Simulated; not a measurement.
Here is the system:

Host crystal: beta Si3N4, with a band gap (PBE, scalar-relativistic without spin-orbit coupling).

End structure of SiH4 on the (0001) surface of beta Si3N4 (outer Si closed by NH2 and outer N by H; a constructed slab, bottom: 4 N + 3 Si), one in a cell of 51 Å², started at the site 'top H #2':

```
CELL_PARAMETERS angstrom
      7.66371     0.00000     0.00000
     -3.83185     6.63697     0.00000
      0.00000     0.00000    27.50000
ATOMIC_POSITIONS crystal
  N  0.02930 0.69225 0.42186
  N  0.30979 0.33713 0.42186
  N  0.66490 0.97277 0.42186
  N  0.66800 0.33405 0.41242
  Si 0.40849 0.17861 0.41826
  Si 0.77208 0.59356 0.41826
  Si 0.82344 0.22999 0.41826
  N  0.33467 0.66739 0.47095
  N  0.33044 0.03787 0.47169
  N  0.70938 0.67161 0.47169
  N  0.96419 0.29271 0.47169
  Si 0.18117 0.77606 0.47285
  Si 0.22600 0.40521 0.47285
  Si 0.59685 0.82089 0.47285
  N  0.03787 0.70842 0.52612
  N  0.29366 0.32963 0.52617
  N  0.67250 0.96417 0.52611
  N  0.66795 0.33409 0.52693
  Si 0.40616 0.18064 0.52508
  Si 0.77636 0.59586 0.52508
  Si 0.82137 0.22569 0.52507
  N  0.33474 0.66726 0.58488
  N  0.33827 0.02832 0.57589
  N  0.69203 0.66380 0.57596
  N  0.97360 0.30996 0.57588
  Si 0.17969 0.77126 0.57913
  Si 0.23057 0.40801 0.57926
  Si 0.59382 0.82282 0.57919
  H  0.07817 0.62237 0.39805
  H  0.37965 0.45587 0.39805
  H  0.54616 0.92392 0.39806
  N  0.34012 0.02504 0.36702
  H  0.39669 0.09869 0.33505
  H  0.19203 0.91789 0.36402
  N  0.68690 0.66200 0.36703
  H  0.70417 0.60562 0.33505
  H  0.72783 0.81010 0.36406
  N  0.97703 0.31512 0.36703
  H  0.90336 0.29778 0.33505
  H  0.08422 0.27421 0.36407
  H  0.45813 0.07545 0.59932
  H  0.61827 0.54349 0.59923
  H  0.92637 0.38249 0.59934
  N  0.02340 0.68357 0.62969
  H  0.91294 0.72060 0.63124
  H  0.09374 0.70125 0.66216
  N  0.31724 0.33940 0.63005
  H  0.27789 0.19145 0.63229
  H  0.29909 0.39321 0.66231
  N  0.66143 0.97876 0.62984
  H  0.80953 0.08669 0.63231
  H  0.60722 0.90554 0.66193
  Si 0.82915 0.76735 0.74061
  H  0.95463 0.67001 0.74728
  H  0.95629 0.97418 0.72031
  H  0.65971 0.64392 0.70661
  H  0.74621 0.78083 0.78873
```

Slab: 57 atoms, 9.0 Å thick at the start with caps and adatoms under the adsorbate (thin: gaps and levels are the slab's own); k 3x3x1, smearing 0.01 eV, dipole-corrected; 26 atoms held, the rest relaxed; no symmetry held; no spin, no spin-orbit, no U. At the end no host atom lies within bonding distance. In D3-corrected PBE it is, or lies within 0.03 eV of, the lowest of the starts that converged.

A negative adsorption energy means that the adsorbate is more stable on the surface than in its reference.

**Question.** Give the gap of the slab on its k-mesh at the level PBE with D3(BJ) dispersion.

**Answer.** 3.27 eV

**Question.** Predict the adsorption energy against SiH4(g) from PBE with D3(BJ) dispersion.

**Answer.** -0.19 eV

**Question.** Predict the highest filled level below the top vacuum level from PBE with D3(BJ) dispersion.

**Answer.** 4.51 eV

**Question.** What change of the step from the bottom to the top vacuum level, against the clean slab does PBE with D3(BJ) dispersion give?

**Answer.** 0.11 eV
